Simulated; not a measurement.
Consider the following.

```
CELL_PARAMETERS angstrom
     -0.03415     2.80357     2.80357
      2.80357    -0.03415     2.80357
      2.80357     2.80357    -0.03415
ATOMIC_POSITIONS crystal
  Ga 0.99911 0.99911 0.99911
  As 0.25089 0.25089 0.25089
```

Calculation: PBEsol with spin-orbit coupling, rigid bands (plane waves, PAW). Condition of this run: uniaxial stress along [111] of 2 GPa (compression positive) (the target of the relaxation). Geometry: cell and atoms relaxed with PBEsol, then loaded as said.

Task: Predict the hole conductivity mass (n e² τ/σ_xx) at 300 K, with x along a cubic axis.

Result: 0.25 mₑ, and the same for yy and zz. The conductivity tensor also has large positive off-diagonal elements: holes are lighter along the stress axis [111] and heavier across it.

Task: And the band gap?

Result: 0.32 eV at this level; semilocal functionals usually fall short of the measured gap.

Rigid bands, one relaxation time for all states, no polarons.
